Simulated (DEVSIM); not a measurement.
## abrupt GaP n-p junction

Structure: abrupt GaP n-p junction, at 250 K.

```
layer (left to right)  material  thickness (μm)  Nd (cm⁻³)  Na (cm⁻³)  τn (s)  τp (s)
---------------------  --------  --------------  ---------  ---------  ------  ------
1                           GaP            73.0     1.9e18          -  2.5e-6  2.5e-6
2                           GaP            3.30          -     1.1e15  2.5e-6  2.5e-6
```

Left contact: ohmic. Right contact: ohmic. Voltage is applied to the left contact. Recombination: SRH at mid-gap. Mobility is μmin + (μ − μmin)/(1 + (N/Nref)^α).

This is a model device: material constants are rounded textbook-type values typed into the input, and sizes, dopings and lifetimes were drawn at random. Values at 300 K; Nc and Nv go as T^1.5, mobilities as T to minus their exponent, the gap by Varshni's rule with the affinity fixed.

| parameter | GaP |
|---|---|
| gap (eV) | 2.26 |
| affinity (eV) | 3.8 |
| permittivity | 11.1 |
| Nc (cm⁻³) | 1.8e19 |
| Nv (cm⁻³) | 1.9e19 |
| μn (cm²/Vs) | 250 |
| μp (cm²/Vs) | 150 |
| μn,min | 10 |
| μp,min | 10 |
| Nref,n | 4.4e18 |
| Nref,p | 1e18 |
| αn | 0.8 |
| αp | 0.85 |
| T exponent of μn | 1.6 |
| T exponent of μp | 1.98 |
| Varshni α (eV/K) | 0.00058 |
| Varshni β (K) | 372 |

DEVSIM, 1D drift-diffusion, Boltzmann statistics, complete ionisation; no tunnelling, impact ionisation, image-force lowering or self-heating.

```json
{
 "potential_step_across_the_device_at_zero_bias": "2.033 V",
 "largest_field_in_the_device_at_zero_bias": "73000 V/cm",
 "Dark forward voltage at 1 A/cm²": "1.844 V",
 "Dark forward voltage at 100 A/cm²": "1.999 V"
}
```

Dark forward current:

```json
[
 {"V (V)": "-0.90", "J (A/cm²)": "-3.0e-14"},
 {"V (V)": "-0.95", "J (A/cm²)": "-9.7e-14"},
 {"V (V)": "-1.00", "J (A/cm²)": "-3.2e-13"},
 {"V (V)": "-1.05", "J (A/cm²)": "-1.1e-12"},
 {"V (V)": "-1.10", "J (A/cm²)": "-3.5e-12"},
 {"V (V)": "-1.15", "J (A/cm²)": "-1.1e-11"},
 {"V (V)": "-1.20", "J (A/cm²)": "-3.8e-11"},
 {"V (V)": "-1.30", "J (A/cm²)": "-4.4e-10"},
 {"V (V)": "-1.35", "J (A/cm²)": "-1.6e-9"},
 {"V (V)": "-1.40", "J (A/cm²)": "-6.4e-9"},
 {"V (V)": "-1.45", "J (A/cm²)": "-3.2e-8"},
 {"V (V)": "-1.50", "J (A/cm²)": "-2.1e-7"},
 {"V (V)": "-1.55", "J (A/cm²)": "-1.7e-6"},
 {"V (V)": "-1.60", "J (A/cm²)": "-1.6e-5"},
 {"V (V)": "-1.65", "J (A/cm²)": "-0.00016"},
 {"V (V)": "-1.70", "J (A/cm²)": "-0.0016"},
 {"V (V)": "-1.75", "J (A/cm²)": "-0.015"},
 {"V (V)": "-1.80", "J (A/cm²)": "-0.15"},
 {"V (V)": "-1.85", "J (A/cm²)": "-1.3"},
 {"V (V)": "-1.90", "J (A/cm²)": "-8.0"},
 {"V (V)": "-1.95", "J (A/cm²)": "-33"},
 {"V (V)": "-2.05", "J (A/cm²)": "-250"},
 {"V (V)": "-2.10", "J (A/cm²)": "-470"},
 {"V (V)": "-2.15", "J (A/cm²)": "-750"},
 {"V (V)": "-2.20", "J (A/cm²)": "-1100"},
 {"V (V)": "-2.25", "J (A/cm²)": "-1400"},
 {"V (V)": "-2.30", "J (A/cm²)": "-1800"},
 {"V (V)": "-2.35", "J (A/cm²)": "-2200"}
]
```

Small-signal capacitance in reverse bias (quasi-static):

```tsv
V (V)	C (nF/cm²)
0.1	6.52
0.25	6.29
0.5	5.96
0.75	5.67
1	5.42
1.5	5.01
2	4.68
2.5	4.41
3.25	4.08
4	3.81
5	3.53
```
